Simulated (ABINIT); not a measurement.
A self-consistent single point of KRb2BiF6 (Fm-3m, 10 atoms in the cell) with ABINIT

Level of theory: LDA (PW92), norm-conserving pseudopotentials (PseudoDojo nc-sr-04 LDA standard) (plane waves; ABINIT 10.0.3).

This input was run:

```
# KRb2BiF6, PseudoDojo nc-sr-04 LDA standard
pp_dirpath "./"
pseudos "K.upf, Rb.upf, Bi.upf, F.upf"
acell 6.8089928256 6.8089928256 6.8089928256 Angstrom
rprim
        -0.0000000000    0.7071067812    0.7071067812
         0.7071067812   -0.0000000000    0.7071067812
         0.7071067812    0.7071067812   -0.0000000000
natom 10
ntypat 4
znucl 19 37 83 9
typat 1 2 2 3 4 4 4 4 4 4
xred
         0.5000000000    0.5000000000    0.5000000000
         0.7500000000    0.7500000000    0.7500000000
         0.2500000000    0.2500000000    0.2500000000
         0.0000000000    0.0000000000    0.0000000000
         0.2356800000    0.7643200000    0.7643200000
         0.7643200000    0.2356800000    0.2356800000
         0.7643200000    0.2356800000    0.7643200000
         0.2356800000    0.7643200000    0.2356800000
         0.7643200000    0.7643200000    0.2356800000
         0.2356800000    0.2356800000    0.7643200000
ecut 42
occopt 1
nband 44
kptopt 1
ngkpt 3 3 3
nshiftk 1
shiftk 0 0 0
nstep 60
toldfe 1.0e-09
diemac 6
prtwf 0
prtden 0
enunit 1
```

Log, with long lists cut:

```
 Symmetries : space group Fm -3 m (#225); Bravais cF (face-center cubic)

 -outvars: echo values of preprocessed input variables --------
            acell      1.2867131681E+01  1.2867131681E+01  1.2867131681E+01 Bohr
           diemac      6.00000000E+00
             ecut      4.20000000E+01 Hartree
           enunit           1
              ixc       -1012
         kptrlatt        3    0    0      0    3    0      0    0    3
          kptrlen      3.86013950E+01
            natom          10
            nband          44
            ngfft          80      80      80
             nkpt           4
            nstep          60
             nsym          48
           ntypat           4
            rprim     -0.0000000000E+00  7.0710678120E-01  7.0710678120E-01
                       7.0710678120E-01 -0.0000000000E+00  7.0710678120E-01
                       7.0710678120E-01  7.0710678120E-01 -0.0000000000E+00
          spgroup         225
           toldfe      1.00000000E-09 Hartree
            typat      1  2  2  3  4  4  4  4  4  4
             xred      5.0000000000E-01  5.0000000000E-01  5.0000000000E-01
                       7.5000000000E-01  7.5000000000E-01  7.5000000000E-01
                       2.5000000000E-01  2.5000000000E-01  2.5000000000E-01
                       0.0000000000E+00  0.0000000000E+00  0.0000000000E+00
                       2.3568000000E-01  7.6432000000E-01  7.6432000000E-01
                       7.6432000000E-01  2.3568000000E-01  2.3568000000E-01
                       7.6432000000E-01  2.3568000000E-01  7.6432000000E-01
                       2.3568000000E-01  7.6432000000E-01  2.3568000000E-01
                       7.6432000000E-01  7.6432000000E-01  2.3568000000E-01
                       2.3568000000E-01  2.3568000000E-01  7.6432000000E-01
            znucl       19.00000   37.00000   83.00000    9.00000

== DATASET  1 ==================================================================

 Real(R)+Recip(G) space primitive vectors, cartesian coordinates (Bohr,Bohr^-1):
 R(1)=  0.0000000  9.0984361  9.0984361  G(1)= -0.0549545  0.0549545  0.0549545
 R(2)=  9.0984361  0.0000000  9.0984361  G(2)=  0.0549545 -0.0549545  0.0549545
 R(3)=  9.0984361  9.0984361  0.0000000  G(3)=  0.0549545  0.0549545 -0.0549545
 Unit cell volume ucvol=  1.5063651E+03 bohr^3
 Angles (23,13,12)=  6.00000000E+01  6.00000000E+01  6.00000000E+01 degrees

 getcut: wavevector=  0.0000  0.0000  0.0000  ngfft=  80  80  80
         ecut(hartree)=     42.000   => boxcut(ratio)=   2.13117

12 -1012 2 -1 2170                            pspcod,pspxc,lmax,lloc,mmax
     nproj     2     2     2     0

12 -1012 2 -1 2226                            pspcod,pspxc,lmax,lloc,mmax
     nproj     2     2     2     0

12 -1012 3 -1 1456                            pspcod,pspxc,lmax,lloc,mmax
     nproj     2     2     2     2

12 -1012 2 -1 824                             pspcod,pspxc,lmax,lloc,mmax
     nproj     2     2     1     0

   1.25707773E+04                                ecore*ucvol(ha*bohr**3)

_setup2: Arith. and geom. avg. npw (full set) are   19580.259   19580.220

--- !BeginCycle
solver: {iscf: 7, nstep: 60, nline: 4, wfoptalg: 0, }
tolerances: {toldfe: 1.00E-09, }
...

     iter   Etot(hartree)      deltaE(h)  residm     vres2
 ETOT  1  -311.49268574845    -3.115E+02 2.610E-01 8.007E+02
 ETOT  2  -313.34142106755    -1.849E+00 1.050E-02 2.995E+03
 ETOT  3  -313.46287194429    -1.215E-01 2.534E-03 2.137E+03
 ETOT  4  -313.63524074157    -1.724E-01 2.366E-03 5.411E+02
 ETOT  5  -313.70436835642    -6.913E-02 3.557E-03 7.388E+00
 ETOT  6  -313.70457168067    -2.033E-04 5.904E-04 2.154E+00
   [... 2 lines left out ...]
 ETOT  9  -313.70481638395    -7.841E-07 2.254E-04 7.628E-04
 ETOT 10  -313.70481649555    -1.116E-07 2.340E-04 1.858E-05
 ETOT 11  -313.70481649819    -2.637E-09 1.353E-04 2.441E-07
 ETOT 12  -313.70481649828    -9.322E-11 1.365E-04 1.668E-08
 ETOT 13  -313.70481649827     1.017E-11 7.873E-05 4.031E-09

 At SCF step   13, etot is converged :
  for the second time, diff in etot=  1.017E-11 < toldfe=  1.000E-09

 Cartesian components of stress tensor (hartree/bohr^3)
  sigma(1 1)=  1.33549285E-04  sigma(3 2)=  0.00000000E+00
  sigma(2 2)=  1.33549285E-04  sigma(3 1)=  0.00000000E+00
  sigma(3 3)=  1.33549285E-04  sigma(2 1)=  0.00000000E+00

 ----iterations are completed or convergence reached----

 reduced coordinates (array xred) for   10 atoms
       0.500000000000      0.500000000000      0.500000000000
       0.750000000000      0.750000000000      0.750000000000
       0.250000000000      0.250000000000      0.250000000000
       0.000000000000      0.000000000000      0.000000000000
       0.235680000000      0.764320000000      0.764320000000
       0.764320000000      0.235680000000      0.235680000000
       0.764320000000      0.235680000000      0.764320000000
       0.235680000000      0.764320000000      0.235680000000
       0.764320000000      0.764320000000      0.235680000000
       0.235680000000      0.235680000000      0.764320000000
 cartesian forces (eV/Angstrom) at end:
    1     -0.00000000000000    -0.00000000000000    -0.00000000000000
    2      0.00000000000000     0.00000000000000    -0.00000000000000
    3      0.00000000000000     0.00000000000000    -0.00000000000000
    4     -0.00000000000000    -0.00000000000000    -0.00000000000000
    5      0.27079116470883    -0.00000000000000    -0.00000000000000
    6     -0.27079116470883    -0.00000000000000    -0.00000000000000
    7      0.00000000000000     0.27079116470883    -0.00000000000000
    8     -0.00000000000000    -0.27079116470883     0.00000000000000
    9      0.00000000000000     0.00000000000000     0.27079116470883
   10     -0.00000000000000    -0.00000000000000    -0.27079116470883
 frms,max,avg= 1.2110149E-01 2.7079116E-01   0.000E+00  0.000E+00  0.000E+00 e/A
 length scales= 12.867131681167 12.867131681167 12.867131681167 bohr
              =  6.808992825600  6.808992825600  6.808992825600 angstroms
 Fermi (or HOMO) energy (eV) =  -0.64678   Average Vxc (eV)=  -8.72853
 Eigenvalues (   eV  ) for nkpt=   4  k points:
 kpt#   1, nband= 44, wtk=  0.03704, kpt=  0.0000  0.0000  0.0000 (reduced coord)
 -26.82674  -25.47353  -25.46377  -22.13238  -22.13238  -21.49894  -21.49894  -21.49894
 -21.13011  -20.89634  -20.89634  -20.89634  -20.09649  -20.09649  -10.60780  -10.60780
 -10.60780   -9.58910   -9.58910   -9.58910   -9.50824   -9.50824   -9.50824   -9.45457
  -4.11402   -4.11402   -4.11402   -3.05957   -3.05957   -3.05957   -2.90073   -2.90073
  -2.58858   -2.58858   -2.58858   -2.56806   -2.56806   -2.56806   -2.27705   -2.27705
  -2.27705   -0.99940    4.04021    4.67819
 prteigrs : prtvol=0 or 1, do not print more k-points.

--- !EnergyTerms
comment             : Components of total free energy in Hartree
kinetic             :  1.60567907509145E+02
hartree             :  9.87979135750678E+01
xc                  : -7.38207618278164E+01
Ewald energy        : -1.81269701182446E+02
psp_core            :  8.34510672233948E+00
local_psp           : -2.96751172271445E+02
non_local_psp       : -2.95741090231140E+01
total_energy        : -3.13704816498269E+02
total_energy_eV     : -8.53634218046526E+03
band_energy         : -3.38157987157222E+01
...

-Cartesian components of stress tensor (GPa)         [Pressure= -3.9292E+00 GPa]
- sigma(1 1)=  3.92915497E+00  sigma(3 2)=  0.00000000E+00
- sigma(2 2)=  3.92915497E+00  sigma(3 1)=  0.00000000E+00
- sigma(3 3)=  3.92915497E+00  sigma(2 1)=  0.00000000E+00

 Calculation completed.
```

The run converged in 13 iterations.

The starting cell comes from a database of computed structures (which also holds hypothetical and non-ambient phases and stackings), without a prior relaxation at this level. With a pressure of about -4 GPa the cell is away from its equilibrium volume at this level.

Cost on one core of a shared machine: roughly 6 min.
